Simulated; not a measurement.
The reference is KMgF₃ in the cubic perovskite structure (space group Pm-3m, No. 221; a = 4.054 Å). Axes: x, y, z lie along the cube axes.

Calculations: plane-wave PAW DFT at the PBE level (unnamed code 420 eV), no spin-orbit coupling.

Strains are applied to the cell and any free atomic positions relax.

One change was made to it. Results:

```tsv
quantity	base	after
band gap	6.96 eV	7.00 eV
smallest direct gap	7.28 eV	7.32 eV
```

### Question
What was done to the base?
A. uniaxial strain ε_zz = −3.00 %
B. uniaxial strain ε_zz = −0.60 %
C. uniaxial strain ε_zz = −2.40 %
D. uniaxial strain ε_zz = −1.20 %

### Answer
B, uniaxial strain ε_zz = −0.60 %. For comparison, the band gap in the other runs: uniaxial strain ε_zz = −1.20 % gives 7.04 eV; uniaxial strain ε_zz = −2.40 % gives 7.13 eV; uniaxial strain ε_zz = −3.00 % gives 7.17 eV.

No phonon test of stability was made.
